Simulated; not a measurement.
## O on the 1x1 (0001) surface of hexagonal WC (cut with top plane W), one in a 2x2 cell, started at the site 'bridge W-W (span 2.9 Å)'

Host crystal: hexagonal WC, a metal or without a clear band gap (PBE).

These are r2SCAN, at the PBE geometry (plane waves to 500 eV, PAW) values and carry that method's errors.

Set-up: 29 atoms, 8.4 Å thick at the start under the adsorbate (thin: gaps and levels are the slab's own); mesh 6x6x1; 0.1 eV smearing; dipole correction on; single point; on the structure that PBE left under its start's symmetry; no spin, no spin-orbit, no U, no dispersion correction. At the end it is bonded to 3 W. In PBE it is, or lies within 0.03 eV of, the lowest of the starts that converged; the order may differ at this level.

```
Property                                                                                                                                         Result
--------------------------------------------------------------------------------------  ---------------------------------------------------------------
adsorption energy against ½ O2(g) at the same level                                                                                            -4.80 eV
work function of the top face                                                                                                                   5.16 eV
change of the work function                                                                                                                    0.094 eV
change of the step from the bottom to the top vacuum level, against the clean slab                                                             0.098 eV
height of the binding atom over the mean of the host atoms within 0.3 Å of the top one                                                          1.213 Å
nearest host atoms of the binding atom                                                                            W at 2.07 Å, W at 2.07 Å, W at 2.07 Å
note                                                                                    in the relaxation the adsorbate left its starting site by 0.8 Å
cost                                                                                                                      around 6 core-minutes (rough)
```

A negative adsorption energy means that the adsorbate is more stable on the surface than in its reference.
